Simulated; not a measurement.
Start of a relaxation of Y-slab on MoSe2 (a run towards one local minimum of the spacing) (MoSe2 trigonal-prismatic (1H); layers strained to one cell):

```yaml
crystal:
  lattice:
    - [9.84684, 0.00000, 0.00000]
    - [-4.92342, 8.52762, 0.00000]
    - [0.00000, 0.00000, 32.67000]
  atoms:
    - { symbol: Se, position: [0.22222, 0.11111, 0.27548] }
    - { symbol: Se, position: [0.22222, 0.44444, 0.27548] }
    - { symbol: Se, position: [0.22222, 0.77778, 0.27548] }
    - { symbol: Se, position: [0.55556, 0.11111, 0.27548] }
    - { symbol: Se, position: [0.55556, 0.44444, 0.27548] }
    - { symbol: Se, position: [0.55556, 0.77778, 0.27548] }
    - { symbol: Se, position: [0.88889, 0.11111, 0.27548] }
    - { symbol: Se, position: [0.88889, 0.44444, 0.27548] }
    - { symbol: Se, position: [0.88889, 0.77778, 0.27548] }
    - { symbol: Mo, position: [0.11111, 0.22222, 0.32660] }
    - { symbol: Mo, position: [0.11111, 0.55556, 0.32660] }
    - { symbol: Mo, position: [0.11111, 0.88889, 0.32660] }
    - { symbol: Mo, position: [0.44444, 0.22222, 0.32660] }
    - { symbol: Mo, position: [0.44444, 0.55556, 0.32660] }
    - { symbol: Mo, position: [0.44444, 0.88889, 0.32660] }
    - { symbol: Mo, position: [0.77778, 0.22222, 0.32660] }
    - { symbol: Mo, position: [0.77778, 0.55556, 0.32660] }
    - { symbol: Mo, position: [0.77778, 0.88889, 0.32660] }
    - { symbol: Se, position: [0.22222, 0.11111, 0.37772] }
    - { symbol: Se, position: [0.22222, 0.44444, 0.37772] }
    - { symbol: Se, position: [0.22222, 0.77778, 0.37772] }
    - { symbol: Se, position: [0.55556, 0.11111, 0.37772] }
    - { symbol: Se, position: [0.55556, 0.44444, 0.37772] }
    - { symbol: Se, position: [0.55556, 0.77778, 0.37772] }
    - { symbol: Se, position: [0.88889, 0.11111, 0.37772] }
    - { symbol: Se, position: [0.88889, 0.44444, 0.37772] }
    - { symbol: Se, position: [0.88889, 0.77778, 0.37772] }
    - { symbol: Y, position: [0.19048, 0.23809, 0.46648] }
    - { symbol: Y, position: [0.33333, 0.66667, 0.46648] }
    - { symbol: Y, position: [0.47619, 0.09524, 0.46648] }
    - { symbol: Y, position: [0.61905, 0.52381, 0.46648] }
    - { symbol: Y, position: [0.76190, 0.95238, 0.46648] }
    - { symbol: Y, position: [0.90476, 0.38095, 0.46648] }
    - { symbol: Y, position: [0.04762, 0.80952, 0.46648] }
    - { symbol: Y, position: [0.23810, 0.04762, 0.55249] }
    - { symbol: Y, position: [0.38095, 0.47619, 0.55249] }
    - { symbol: Y, position: [0.52381, 0.90476, 0.55249] }
    - { symbol: Y, position: [0.66667, 0.33333, 0.55249] }
    - { symbol: Y, position: [0.80952, 0.76190, 0.55249] }
    - { symbol: Y, position: [0.95238, 0.19048, 0.55249] }
    - { symbol: Y, position: [0.09524, 0.61905, 0.55249] }
    - { symbol: Y, position: [0.19048, 0.23809, 0.63851] }
    - { symbol: Y, position: [0.33333, 0.66667, 0.63851] }
    - { symbol: Y, position: [0.47619, 0.09524, 0.63851] }
    - { symbol: Y, position: [0.61905, 0.52381, 0.63851] }
    - { symbol: Y, position: [0.76190, 0.95238, 0.63851] }
    - { symbol: Y, position: [0.90476, 0.38095, 0.63851] }
    - { symbol: Y, position: [0.04762, 0.80952, 0.63851] }
    - { symbol: Y, position: [0.23810, 0.04762, 0.72452] }
    - { symbol: Y, position: [0.38095, 0.47619, 0.72452] }
    - { symbol: Y, position: [0.52381, 0.90476, 0.72452] }
    - { symbol: Y, position: [0.66667, 0.33333, 0.72452] }
    - { symbol: Y, position: [0.80952, 0.76190, 0.72452] }
    - { symbol: Y, position: [0.95238, 0.19048, 0.72452] }
    - { symbol: Y, position: [0.09524, 0.61905, 0.72452] }
```

Calculation: PBE+D3(BJ) (plane waves to 420 eV, PAW). No spin–orbit coupling; the runs are not spin-polarised. Its k-point mesh 4×4×1, Fermi–Dirac width 0.05 eV. A dipole correction is on.

Held fixed: the whole cell; x and y of atoms 42, 43, 44, 45, 46, 47, 48, 49, 50, 51, 52, 53, 54, 55 are held; free forces relaxed under 0.02 eV/Å.

Problem. What does it relax into, and how much energy is released?

Solution. The energy falls by 1.421 eV, and the end has space group P3, which the start had and the run cannot lower; the largest move of an atom within the cell is 0.423 Å (Se25).

```yaml
crystal:
  lattice:
    - [9.84684, 0.00000, 0.00000]
    - [-4.92342, 8.52762, 0.00000]
    - [0.00000, 0.00000, 32.67000]
  atoms:
    - { symbol: Se, position: [0.21842, 0.10526, 0.28398] }
    - { symbol: Se, position: [0.22132, 0.44024, 0.28309] }
    - { symbol: Se, position: [0.21892, 0.77868, 0.28309] }
    - { symbol: Se, position: [0.55766, 0.11109, 0.28194] }
    - { symbol: Se, position: [0.55343, 0.44234, 0.28194] }
    - { symbol: Se, position: [0.55976, 0.78108, 0.28309] }
    - { symbol: Se, position: [0.89474, 0.11316, 0.28398] }
    - { symbol: Se, position: [0.88891, 0.44657, 0.28194] }
    - { symbol: Se, position: [0.88684, 0.78158, 0.28398] }
    - { symbol: Mo, position: [0.11460, 0.22011, 0.33571] }
    - { symbol: Mo, position: [0.11035, 0.55412, 0.33313] }
    - { symbol: Mo, position: [0.10551, 0.88540, 0.33571] }
    - { symbol: Mo, position: [0.44388, 0.21926, 0.33338] }
    - { symbol: Mo, position: [0.44588, 0.55623, 0.33313] }
    - { symbol: Mo, position: [0.44377, 0.88965, 0.33313] }
    - { symbol: Mo, position: [0.78074, 0.22462, 0.33338] }
    - { symbol: Mo, position: [0.77538, 0.55612, 0.33338] }
    - { symbol: Mo, position: [0.77989, 0.89449, 0.33571] }
    - { symbol: Se, position: [0.22806, 0.10362, 0.39018] }
    - { symbol: Se, position: [0.22638, 0.45037, 0.38738] }
    - { symbol: Se, position: [0.22398, 0.77362, 0.38738] }
    - { symbol: Se, position: [0.56125, 0.11087, 0.38475] }
    - { symbol: Se, position: [0.54962, 0.43875, 0.38475] }
    - { symbol: Se, position: [0.54963, 0.77602, 0.38738] }
    - { symbol: Se, position: [0.89638, 0.12444, 0.39018] }
    - { symbol: Se, position: [0.88913, 0.45038, 0.38475] }
    - { symbol: Se, position: [0.87556, 0.77194, 0.39018] }
    - { symbol: Y, position: [0.16936, 0.24123, 0.45818] }
    - { symbol: Y, position: [0.33333, 0.66667, 0.45988] }
    - { symbol: Y, position: [0.46218, 0.12158, 0.46416] }
    - { symbol: Y, position: [0.65940, 0.53782, 0.46416] }
    - { symbol: Y, position: [0.75877, 0.92813, 0.45818] }
    - { symbol: Y, position: [0.87842, 0.34060, 0.46416] }
    - { symbol: Y, position: [0.07187, 0.83064, 0.45818] }
    - { symbol: Y, position: [0.23525, 0.05002, 0.54643] }
    - { symbol: Y, position: [0.38706, 0.47887, 0.54298] }
    - { symbol: Y, position: [0.52113, 0.90819, 0.54298] }
    - { symbol: Y, position: [0.66667, 0.33333, 0.54850] }
    - { symbol: Y, position: [0.81477, 0.76475, 0.54643] }
    - { symbol: Y, position: [0.94998, 0.18523, 0.54643] }
    - { symbol: Y, position: [0.09181, 0.61294, 0.54298] }
    - { symbol: Y, position: [0.19048, 0.23810, 0.63045] }
    - { symbol: Y, position: [0.33333, 0.66667, 0.62940] }
    - { symbol: Y, position: [0.47619, 0.09524, 0.63092] }
    - { symbol: Y, position: [0.61905, 0.52381, 0.63092] }
    - { symbol: Y, position: [0.76190, 0.95238, 0.63045] }
    - { symbol: Y, position: [0.90476, 0.38095, 0.63092] }
    - { symbol: Y, position: [0.04762, 0.80952, 0.63045] }
    - { symbol: Y, position: [0.23810, 0.04762, 0.71342] }
    - { symbol: Y, position: [0.38095, 0.47619, 0.71339] }
    - { symbol: Y, position: [0.52381, 0.90476, 0.71339] }
    - { symbol: Y, position: [0.66667, 0.33333, 0.71396] }
    - { symbol: Y, position: [0.80952, 0.76190, 0.71342] }
    - { symbol: Y, position: [0.95238, 0.19048, 0.71342] }
    - { symbol: Y, position: [0.09524, 0.61905, 0.71339] }
```
